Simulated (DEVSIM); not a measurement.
Structure: Mo/Ta2O5/p-In0.53Ga0.47As capacitor, at 300 K.

| layer (left to right) | material | thickness (nm) | Na (cm⁻³) |
|---|---|---|---|
| 1 | Ta2O5 | 3.80 | - |
| 2 | In0.53Ga0.47As | 12000 | 2.3e15 |

Metal gate on the left, work function 4.6 eV. Fixed charge at the semiconductor interface 1.5e10 cm⁻² (in units of +e); interface traps 1e11 cm⁻² eV⁻¹, uniform in energy, neutral level at 0.5 of the gap above the valence band.

The device is made up for the run: typed textbook-type constants, with dimensions and the other settings drawn at random. Values at 300 K.

```csv
parameter,Ta2O5,In0.53Ga0.47As
gap (eV),4.4,0.74
affinity (eV),3.3,4.51
permittivity,24,13.9
Nc (cm⁻³),-,2.1e17
Nv (cm⁻³),-,7.7e18
```

DEVSIM, 1D Poisson equation in equilibrium, Boltzmann statistics, complete ionisation; no quantum confinement or tunnelling. Metal contacts follow the ideal Schottky-Mott rule: no Fermi-level pinning, no interface dipoles.

Task: Tabulate band edges, carrier densities and field at -0.2 V on the gate.

Result: Energies count from the Fermi level of the right contact; mesh points crowd at the junctions.

```tsv
x (μm)	Ec (eV)	Ev (eV)	n (cm⁻³)	p (cm⁻³)	field (V/cm)
0.000	1.500	-2.900	< 1e2	< 1e2	6000
0.001168	1.501	-2.899	< 1e2	< 1e2	6000
0.002664	1.502	-2.898	< 1e2	< 1e2	6000
0.003800	0.292	-0.448	2.6e12	2.3e11	9000
0.006313	0.295	-0.445	2.3e12	2.6e11	11000
0.01121	0.301	-0.439	1.9e12	3.2e11	11000
0.02264	0.313	-0.427	1.2e12	5.2e11	11000
0.06596	0.357	-0.383	2.2e11	2.8e12	9400
0.1504	0.425	-0.315	1.5e10	4.0e13	6900
0.3593	0.511	-0.229	5.4e8	1.1e15	1800
0.8350	0.530	-0.210	2.6e8	2.3e15	14
2.638	0.530	-0.210	2.6e8	2.3e15	≈ 0
6.004	0.530	-0.210	2.6e8	2.3e15	≈ 0
9.433	0.530	-0.210	2.6e8	2.3e15	≈ 0
11.19	0.530	-0.210	2.6e8	2.3e15	≈ 0
11.66	0.530	-0.210	2.6e8	2.3e15	≈ 0
11.86	0.530	-0.210	2.6e8	2.3e15	≈ 0
11.94	0.530	-0.210	2.6e8	2.3e15	≈ 0
11.98	0.530	-0.210	2.6e8	2.3e15	≈ 0
12.00	0.530	-0.210	2.6e8	2.3e15	≈ 0
12.00	0.530	-0.210	2.6e8	2.3e15	≈ 0
12.00	0.530	-0.210	2.6e8	2.3e15	≈ 0
```
